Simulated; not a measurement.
Base system: AgI in the wurtzite structure (space group P6_3mc, No. 186; a = 4.5603 Å, c = 7.4506 Å). Axes: x lies along a and z along c of the hexagonal cell.

Method: PBEsol, PAW, 420 eV (no spin-orbit coupling), earlier PAW set.

Strains are applied to the cell and any free atomic positions relax; under biaxial strain the out-of-plane vector relaxes too.

One change was made to it. Results:

| quantity | base | after |
|---|---|---|
| electron mass | 0.15 mₑ along c, 0.16 mₑ across (at Γ) | 0.14 mₑ out of plane, 0.16 mₑ in plane (at Γ) |
| shortest interatomic distance | 5.277 bohr | 5.246 bohr |
| valence-band top at Γ (three highest levels, from the VBM) | 0.00, 0.00, -0.07 eV | 0.00, 0.00, -0.10 eV |
| gap character | direct at Γ | direct at Γ |

**Question.** Which change produced these results?
(A) biaxial strain −0.27 %, plane normal [001], relaxed out of plane
(B) biaxial strain +0.44 %, plane normal [001], relaxed out of plane
(C) uniaxial strain ε_yy = +4.02 %
(D) biaxial strain −1.53 %, plane normal [001], relaxed out of plane

**Answer.** D, biaxial strain −1.53 %, plane normal [001], relaxed out of plane. For comparison, the electron mass in the other runs: biaxial strain +0.44 %, plane normal [001], relaxed out of plane gives 0.15 mₑ (at Γ); uniaxial strain ε_yy = +4.02 % gives 0.16 mₑ along x, 0.15 mₑ along y, 0.16 mₑ along z (at Γ); biaxial strain −0.27 %, plane normal [001], relaxed out of plane gives 0.15 mₑ out of plane, 0.16 mₑ in plane (at Γ).

With I present, leaving out spin-orbit coupling can change the band edges. Effective masses come from finite differences of ±0.01 Å⁻¹. No phonon test of stability was made. Labels are those of the standard path for the cell's own space group.
